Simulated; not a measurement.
Most stable of the computed structures of the (111)A surface of zinc-blende AlP (Al plane on top) against the chemical potentials. Δμ(H) counts from half an H2 molecule at 0 K; Δμ(Al) runs from -1.26 eV (P-rich) to 0 (Al-rich), a span set by the bulk's formation energy. Candidates: P trimer, 2x2; 2x2 Al adatom at T4; 2x2 with 3 H on 4 top atoms; H on every top atom; ideal Al-terminated 1x1; 2x2 P adatom at H3; 2x2 Al adatom at T1; Al trimer, 2x2; 2x2 P adatom at T4; 2x2 P adatom at T1. Reservoirs: Al: fcc Al, P: black phosphorus. These are constructed structures in small cells; real faces may alloy, dewet or reconstruct in larger ones, and not all known structures of the face are among them: the 2x2 Al vacancy, common on (111)A faces of III-V crystals, is left out. Slabs of five Al-P double layers, Fermi-Dirac smearing of 0.025 eV. Bottom of the slabs: H caps. Relaxed from the named starts with such symmetry as they have, on meshes of like density; energies extrapolated to zero smearing; spin-polarised runs for the ideal 1x1, H on every top atom and the P adatom at T1, the others without spin; no spin-orbit coupling, no U. The adatoms set at T1 didn't stay there: both slid off by over 2 Å, the Al one to T4, where it is the same structure as the Al adatom started at T4.

Computed with PBE (plane waves to 420 eV, PAW).

```csv
Δμ(H) (eV),Δμ(Al) = -1.26 eV,Δμ(Al) = -0.95 eV,Δμ(Al) = -0.63 eV,Δμ(Al) = -0.32 eV,Δμ(Al) = 0.00 eV
-2.0,"P trimer, 2x2","P trimer, 2x2","P trimer, 2x2",2x2 P adatom at H3,2x2 Al adatom at T4
-1.5,"P trimer, 2x2",___,"P trimer, 2x2",2x2 P adatom at H3,2x2 Al adatom at T4
-1.0,___,"P trimer, 2x2","P trimer, 2x2",2x2 P adatom at H3,2x2 Al adatom at T4
-0.5,"P trimer, 2x2","P trimer, 2x2",2x2 with 3 H on 4 top atoms,___,2x2 with 3 H on 4 top atoms
0.0,"P trimer, 2x2",2x2 with 3 H on 4 top atoms,2x2 with 3 H on 4 top atoms,2x2 with 3 H on 4 top atoms,2x2 with 3 H on 4 top atoms
```

Problem. What belongs in the gaps?

Solution. 
- -1.5, Δμ(Al) = -0.95 eV: P trimer, 2x2
- -1.0, Δμ(Al) = -1.26 eV: P trimer, 2x2
- -0.5, Δμ(Al) = -0.32 eV: 2x2 with 3 H on 4 top atoms
